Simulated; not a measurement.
Cell of PtSe2 on PtSe2 on PtSe2 (PtSe2 octahedral (1T); facing atoms over hollows or bridges), with its geometry taken from a PBE+D3(BJ) run:

```xyz
9
Lattice="3.7067 0.0000 0.0000 -1.8534 3.2101 0.0000 0.0000 0.0000 32.0600" Properties=species:S:1:pos:R:3 pbc="T T T"
Se     1.8534     1.0700     9.7166
Pt     0.0000     0.0000    11.0550
Se     0.0000     2.1401    12.3580
Se     1.8534     1.0700    14.7129
Pt     0.0000     0.0000    16.0302
Se     0.0000     2.1401    17.3476
Se     1.8534     1.0700    19.7017
Pt     0.0000     0.0000    21.0048
Se     0.0000     2.1401    22.3432
```

Computed with PBE+D3(BJ) with spin-orbit coupling (plane waves to 420 eV, PAW).  Its k-point mesh 9×9×1, Fermi–Dirac width 0.01 eV. A dipole correction is on.

### Question
Give the plane-averaged electrostatic potential energy of an electron along the normal (the smooth PAW potential), about its mean over the cell, from 5 Å under the lowest atom to 5 Å over the highest.

### Answer
(z (Å), V (eV)): (4.750, 4.68); (5.046, 4.68); (5.195, 4.68); (5.492, 4.68); (5.789, 4.68); (6.085, 4.68); (6.234, 4.68); (6.531, 4.68); (6.828, 4.67); (6.976, 4.67); (7.273, 4.65); (7.570, 4.60); (7.718, 4.55); (8.015, 4.38); (8.312, 3.97); (8.609, 2.99); (8.757, 1.98); (9.054, -1.15); (9.351, -2.94); (9.499, -3.39); (9.796, -4.15); (10.093, -5.45); (10.390, -8.55); (10.538, -10.12); (10.835, -12.70); (11.132, -13.48); (11.280, -12.83); (11.577, -10.51); (11.874, -7.02); (12.171, -4.81); (12.319, -4.29); (12.616, -3.52); (12.913, -2.33); (13.061, -1.17); (13.358, 1.45); (13.655, 1.70); (13.804, 0.83); (14.100, -1.93); (14.397, -3.34); (14.694, -4.10); (14.843, -4.54); (15.139, -6.24); (15.436, -9.68); (15.585, -11.11); (15.882, -13.30); (16.178, -13.30); (16.475, -11.11); (16.624, -9.68); (16.921, -6.25); (17.217, -4.54); (17.366, -4.10); (17.663, -3.34); (17.960, -1.93); (18.256, 0.82); (18.405, 1.70); (18.702, 1.45); (18.999, -1.18); (19.147, -2.33); (19.444, -3.52); (19.741, -4.29); (19.889, -4.81); (20.186, -7.03); (20.483, -10.51); (20.780, -12.83); (20.928, -13.48); (21.225, -12.70); (21.522, -10.11); (21.670, -8.54); (21.967, -5.45); (22.264, -4.15); (22.561, -3.39); (22.709, -2.94); (23.006, -1.14); (23.303, 1.98); (23.451, 2.99); (23.748, 3.97); (24.045, 4.38); (24.342, 4.55); (24.490, 4.60); (24.787, 4.65); (25.084, 4.67); (25.232, 4.67); (25.529, 4.68); (25.826, 4.68); (25.975, 4.68); (26.271, 4.68); (26.568, 4.68); (26.865, 4.68); (27.014, 4.68); (27.310, 4.68)
